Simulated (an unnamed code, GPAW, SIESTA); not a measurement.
One structure in several programs: Zr₂Sb₃Pd (P-4m2, 6 atoms in the cell)

Self-consistent single point.

```
Zr2Sb3Pd
1.0
    3.96126     0.00000     0.00000
    0.00000     3.96126     0.00000
    0.00000     0.00000     8.73892
Zr Sb Pd
2 3 1
Direct
  0.50000   0.00000   0.73919
  0.00000   0.50000   0.26081
  0.50000   0.00000   0.38377
  0.00000   0.50000   0.61623
  0.00000   0.00000   0.00000
  0.50000   0.50000   0.00000
```

Shared settings, as the unnamed code writes them: kpoints.mp_grid.grid = 6 6 3; scf.occupations.method = gaussian; scf.occupations.width = 0.01 Ry. Potentials and cutoffs stand in the table.

| code | model | pressure (GPa) | largest force (eV/Å) | cutoff |
|---|---|---|---|---|
| GPAW | PBEsol, GPAW PAW datasets PBEsol (made by gpaw-setup) | -5.35 | 0.163 | 550 eV |
| SIESTA | GGA PBEsol, numerical atomic orbitals TZP, PseudoDojo PBEsol standard norm-conserving potentials (rewritten from UPF to PSML) | -5.11 | 0.219 | grid 350 Ry |
| unnamed code | PBEsol, PAW files made with PBE | -4.85 | 0.176 | default |

Size of the force on each atom (eV/Å): Sizes of forces hide their directions.

| code | Zr1 | Zr2 | Sb3 | Sb4 | Sb5 | Pd6 |
|---|---|---|---|---|---|---|
| GPAW | 0.163 | 0.163 | 0.071 | 0.071 | 0.000 | 0.000 |
| SIESTA | 0.219 | 0.219 | 0.069 | 0.069 | 0.000 | 0.000 |
| unnamed code | 0.176 | 0.176 | 0.073 | 0.073 | 0.000 | 0.000 |

On the unnamed code's run: spin-orbit coupling is off. Spin polarisation is off.

The spread over the programs that give each value: pressure within 0.50 GPa; largest force within 0.056 eV/Å.

SIESTA uses small atom-centred bases, whose incompleteness enters pressures, forces and empty levels differently from a plane-wave cutoff. The unnamed code's pressure is given at a fixed set of plane waves, as the other plane-wave codes print theirs.

On the base mesh (7 7 3) the same programs gave: the unnamed code pressure -4.85 GPa; GPAW pressure -5.35 GPa; SIESTA pressure -5.10 GPa. The pressures barely move, but the forces are far from converged with the k-mesh: on 7 7 3 the force on each Zr atom is only 0.003 eV/Å in the unnamed code and 0.007 eV/Å in GPAW, and that on Sb3 and Sb4 is 0.117 and 0.115 eV/Å. The forces in the tables therefore belong to the 6 6 3 mesh and don't show how far the structure is from its relaxed positions.

The starting cell comes from a database of computed structures (which also holds hypothetical and non-ambient phases and stackings), without a prior relaxation at this level.

Left out of this page: CP2K (on another mesh).

Keys are those of the unnamed code.
